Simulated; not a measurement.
## wurtzite ZnO: the defect Ti on the Zn site + O vacancy

These are PBE, PAW (plane waves to 420 eV) values and carry that method's errors. A supercell of 96 sites (3×2×2 repeats of a cell of 8 atoms) was used; the energies come from a 2×2×2 shifted sampling of its zone. Sites at the start: the Zn site; O 2.01 Å away, along c. Energies of charged states are corrected for periodic images (point charge plus alignment at distant sites). Dielectric constants: PBE linear response of the host. Host gap at this level: 0.74 eV. These values are not converged in cell size to better than tenths of an eV. The semilocal functional narrows the gap, so deep levels can fall outside it. Spin–orbit coupling is left out, and no Hubbard U is applied to the open shells. Each state is the lowest found from its start.

Formation energies E_f are given with the Fermi level at the valence-band maximum. Chemical conditions: O-rich (Δμ(O) = 0.00 eV, Δμ(Zn) = -2.85 eV, Δμ(Ti) = -9.15 eV, bounded by anatase TiO2; only phases computed here count, gases as isolated molecules at 0 K); Zn-rich (Δμ(O) = -2.85 eV, Δμ(Zn) = 0.00 eV, Δμ(Ti) = -3.45 eV, bounded by anatase TiO2; only phases computed here count, gases as isolated molecules at 0 K). Reference phases: O: O2 molecule in a box, Ti: hcp Ti, Zn: hcp Zn.

The name describes the start; the neighbours show where the atoms ended.

Charges with a result: +2, +1, 0, −1. Others weren't obtained, and one of them could lie lower, also by skipping a charge.

```json
[
 {"charge": "+2", "moment (μB)": "0.0", "largest move off a lattice site (Å)": "0.18", "neighbours of the last Ti atom of the defect at the end (Å)": "O 1.82, O 1.82, O 1.82", "image correction with alignment (eV)": "0.69", "E_f, O-rich (eV)": "5.57", "E_f, Zn-rich (eV)": "-0.12", "above the lowest spin state (eV)": "0.00"},
 {"charge": "+2", "moment (μB)": "not spin-polarised", "largest move off a lattice site (Å)": "0.18", "neighbours of the last Ti atom of the defect at the end (Å)": "O 1.82, O 1.82, O 1.82", "image correction with alignment (eV)": "0.69", "E_f, O-rich (eV)": "5.57", "E_f, Zn-rich (eV)": "-0.12", "above the lowest spin state (eV)": "0.00"},
 {"charge": "+1†", "moment (μB)": "quenched", "largest move off a lattice site (Å)": "0.18", "neighbours of the last Ti atom of the defect at the end (Å)": "O 1.82, O 1.83, O 1.83", "image correction with alignment (eV)": "0.22", "E_f, O-rich (eV)": "–", "E_f, Zn-rich (eV)": "–", "above the lowest spin state (eV)": "0.00"},
 {"charge": "+1†", "moment (μB)": "quenched", "largest move off a lattice site (Å)": "0.18", "neighbours of the last Ti atom of the defect at the end (Å)": "O 1.82, O 1.83, O 1.83", "image correction with alignment (eV)": "0.22", "E_f, O-rich (eV)": "–", "E_f, Zn-rich (eV)": "–", "above the lowest spin state (eV)": "0.00"},
 {"charge": "0†", "moment (μB)": "0.0", "largest move off a lattice site (Å)": "0.19", "neighbours of the last Ti atom of the defect at the end (Å)": "O 1.82, O 1.83, O 1.83", "image correction with alignment (eV)": "–", "E_f, O-rich (eV)": "8.39", "E_f, Zn-rich (eV)": "2.70", "above the lowest spin state (eV)": "0.00"},
 {"charge": "0†", "moment (μB)": "not spin-polarised", "largest move off a lattice site (Å)": "0.20", "neighbours of the last Ti atom of the defect at the end (Å)": "O 1.82, O 1.83, O 1.83", "image correction with alignment (eV)": "–", "E_f, O-rich (eV)": "8.39", "E_f, Zn-rich (eV)": "2.70", "above the lowest spin state (eV)": "0.00"},
 {"charge": "−1†", "moment (μB)": "1.0", "largest move off a lattice site (Å)": "0.25", "neighbours of the last Ti atom of the defect at the end (Å)": "O 1.85, O 1.89, O 1.94, Zn 3.02, Zn 3.02, Zn 3.03", "image correction with alignment (eV)": "0.05", "E_f, O-rich (eV)": "–", "E_f, Zn-rich (eV)": "–", "above the lowest spin state (eV)": "0.00"},
 {"charge": "−1†", "moment (μB)": "1.0", "largest move off a lattice site (Å)": "0.25", "neighbours of the last Ti atom of the defect at the end (Å)": "O 1.86, O 1.89, O 1.94, Zn 3.02, Zn 3.02, Zn 3.03", "image correction with alignment (eV)": "0.05", "E_f, O-rich (eV)": "–", "E_f, Zn-rich (eV)": "–", "above the lowest spin state (eV)": "0.00"}
]
```

† Not settled in this cell, so no level is given: charge +1: a level filled in part, carriers not clearly localised, level within 0.1 eV of a band edge or past it; charge 0: carriers not clearly localised, level within 0.1 eV of a band edge or past it (electrons fill conduction-band states, which the shifted mesh samples above the band's edge, so the E_f printed for this charge is too high and isn't that of a bound neutral defect); charge −1: level within 0.1 eV of a band edge or past it.

Starting moments that weren't kept: charge +2 began with 2 μB and ended with 0.0; charge +1 began with 3 μB and ended with 0.0; charge +1 began with 1 μB and ended with 0.0; charge 0 began with 4 μB and ended with 0.0; charge −1 began with 5 μB and ended with 1.0.

Flagged in the runs: a doubtful potential alignment, a host whose relaxation on this sampling wasn't shown to rest.

All states together cost roughly 22 core-hours.
